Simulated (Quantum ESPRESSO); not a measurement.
Output of a Quantum ESPRESSO run (abridged):

```
     file Ag.pz-n-kjpaw_psl.1.0.0.UPF: wavefunction(s)  5S 5P 4D renormalized
     file I.pz-n-kjpaw_psl.1.0.0.UPF: wavefunction(s)  5S renormalized
     G-vector sticks info
     --------------------
     sticks:   dense  smooth     PW     G-vecs:    dense   smooth      PW
     Sum        1245     845    241                33371    18277    2945

     bravais-lattice index     =            1
     lattice parameter (alat)  =       7.2485  a.u.
     unit-cell volume          =     380.8369 (a.u.)^3
     number of atoms/cell      =            2
     number of atomic types    =            2
     number of electrons       =        18.00
     number of Kohn-Sham states=           13
     kinetic-energy cutoff     =      50.0000  Ry
     charge density cutoff     =     300.0000  Ry
     scf convergence threshold =      1.0E-10
     mixing beta               =       0.5000
     number of iterations used =            8  plain     mixing
     Exchange-correlation= SLA  PZ   NOGX NOGC
                           (   1   1   0   0   0   0   0)

     crystal axes: (cart. coord. in units of alat)
               a(1) = (   1.000000   0.000000   0.000000 )
               a(2) = (   0.000000   1.000000   0.000000 )
               a(3) = (   0.000000   0.000000   1.000000 )

     reciprocal axes: (cart. coord. in units 2 pi/alat)
               b(1) = (  1.000000  0.000000  0.000000 )
               b(2) = (  0.000000  1.000000  0.000000 )
               b(3) = (  0.000000  0.000000  1.000000 )

     ./Ag.pz-n-kjpaw_psl.1.0.0.UPF
     Pseudo is Projector augmented-wave + core cor, Zval = 11.0
     Shape of augmentation charge: PSQ
     Using radial grid of 1237 points,  6 beta functions with:
     Q(r) pseudized with 0 coefficients

     ./I.pz-n-kjpaw_psl.1.0.0.UPF
     Pseudo is Projector augmented-wave + core cor, Zval =  7.0
     Shape of augmentation charge: PSQ
     Using radial grid of 1247 points,  6 beta functions with:
     Q(r) pseudized with 0 coefficients

     atomic species   valence    mass     pseudopotential
     Ag               11.00   107.86820     Ag( 1.00)
     I                 7.00   126.90450     I ( 1.00)

     48 Sym. Ops., with inversion, found

   Cartesian axes

     site n.     atom                  positions (alat units)
         1        Ag     tau(   1) = (   0.0000000   0.0000000   0.0000000  )
         2        I      tau(   2) = (   0.5000000   0.5000000   0.5000000  )

     number of k points=    20  Fermi-Dirac smearing, width (Ry)=  0.0073
                       cart. coord. in units 2pi/alat
        k(    1) = (   0.0000000   0.0000000   0.0000000), wk =   0.0058309
        k(    2) = (   0.0000000   0.0000000   0.1428571), wk =   0.0349854
        k(    3) = (   0.0000000   0.0000000   0.2857143), wk =   0.0349854
   [... 17 lines left out ...]

     Dense  grid:    33371 G-vectors     FFT dimensions: (  40,  40,  40)

     Smooth grid:    18277 G-vectors     FFT dimensions: (  36,  36,  36)

     Initial potential from superposition of free atoms

     starting charge      17.9997, renormalised to      18.0000

     Self-consistent Calculation

     iteration #  1     ecut=    50.00 Ry     beta= 0.50
     Davidson diagonalization with overlap
     ethr =  1.00E-02,  avg # of iterations =  4.0

     Threshold (ethr) on eigenvalues was too large:
     Diagonalizing with lowered threshold

     Davidson diagonalization with overlap
     ethr =  1.08E-04,  avg # of iterations =  5.2

     total energy              =    -712.68075429 Ry
     estimated scf accuracy    <       0.01582576 Ry

     iteration #  2     ecut=    50.00 Ry     beta= 0.50
     Davidson diagonalization with overlap
     ethr =  8.79E-05,  avg # of iterations =  2.3

     total energy              =    -712.68412549 Ry
     estimated scf accuracy    <       0.00198295 Ry

     iteration #  3     ecut=    50.00 Ry     beta= 0.50
     Davidson diagonalization with overlap
     ethr =  1.10E-05,  avg # of iterations =  3.6

     total energy              =    -712.68455358 Ry
     estimated scf accuracy    <       0.00023135 Ry

   [... 4 blocks of this kind left out ...]

     iteration #  8     ecut=    50.00 Ry     beta= 0.50
     Davidson diagonalization with overlap
     ethr =  1.01E-11,  avg # of iterations =  5.0

     total energy              =    -712.68456583 Ry
     estimated scf accuracy    <          3.1E-09 Ry

     iteration #  9     ecut=    50.00 Ry     beta= 0.50
     Davidson diagonalization with overlap
     ethr =  1.01E-11,  avg # of iterations =  2.0

     End of self-consistent calculation

          k = 0.0000 0.0000 0.0000 (  2301 PWs)   bands (ev):

    -6.5607   2.7967   2.7967   3.2910   3.2910   3.2910   5.1852   5.1852
     5.1852   6.0996  12.6242  12.6242  16.6731

          k = 0.0000 0.0000 0.1429 (  2273 PWs)   bands (ev):

    -6.4698   2.7316   2.8121   3.1747   3.1747   3.2955   4.0555   5.4192
     5.4192   7.1692  12.6835  13.1300  15.7609

   [... 18 blocks of this kind left out ...]

     the Fermi energy is     6.6564 ev

!    total energy              =    -712.68456583 Ry
     estimated scf accuracy    <          5.9E-11 Ry
     smearing contrib. (-TS)   =      -0.00062197 Ry
     internal energy E=F+TS    =    -712.68394386 Ry

     The total energy is F=E-TS. E is the sum of the following terms:
     one-electron contribution =     -12.69364868 Ry
     hartree contribution      =      23.94084430 Ry
     xc contribution           =     -37.82200655 Ry
     ewald contribution        =     -83.58160173 Ry
     one-center paw contrib.   =    -602.52753120 Ry

     convergence has been achieved in   9 iterations

     Forces acting on atoms (cartesian axes, Ry/au):

     atom    1 type  1   force =     0.00000000    0.00000000    0.00000000
     atom    2 type  2   force =     0.00000000    0.00000000    0.00000000

     Total force =     0.000000     Total SCF correction =     0.000000

          total   stress  (Ry/bohr**3)                   (kbar)     P=      -52.34
  -0.00035581   0.00000000   0.00000000          -52.34        0.00        0.00
   0.00000000  -0.00035581   0.00000000            0.00      -52.34        0.00
   0.00000000   0.00000000  -0.00035581            0.00        0.00      -52.34

   JOB DONE.
```

Problem. Reconstruct the input of this run.

Solution. Other spellings and defaults could give the same log, and not every line can be read from it. The input that was run (DFT, LDA (PZ), plane waves, PSlibrary PAW (LDA) pseudopotentials):

```fortran
&control
    calculation = 'scf',
    prefix = 'AgI',
    outdir = './out',
    pseudo_dir = './',
    tprnfor = .true.,
    tstress = .true.,
/
&system
    ibrav = 1,
    A = 3.8357250000,
    nat = 2,
    ntyp = 2,
    ecutwfc = 50,
    ecutrho = 300,
    occupations = 'smearing',
    smearing = 'fd',
    degauss = 0.0073499,
/
&electrons
    conv_thr = 1e-10,
    mixing_beta = 0.5,
/
ATOMIC_SPECIES
Ag   107.8682  Ag.pz-n-kjpaw_psl.1.0.0.UPF
I    126.9045  I.pz-n-kjpaw_psl.1.0.0.UPF
ATOMIC_POSITIONS angstrom
Ag    0.0000000000    0.0000000000    0.0000000000
I     1.9178625000    1.9178625000    1.9178625000
K_POINTS automatic
7 7 7  0 0 0
```

The cell is AgI in the CsCl-type structure (Pm-3m), not the wurtzite or zincblende form found at ambient conditions, so its bands and pressure don't describe ordinary AgI. It comes from a database of computed structures, without a prior relaxation at this level. Its lattice was rescaled by up to half a per cent. With a pressure of about -5 GPa the cell is away from its equilibrium volume at this level. The run gives no clean gap (levels at the Fermi energy touch, overlap or are partly filled at this smearing), which alone does not show that the compound is a metal.
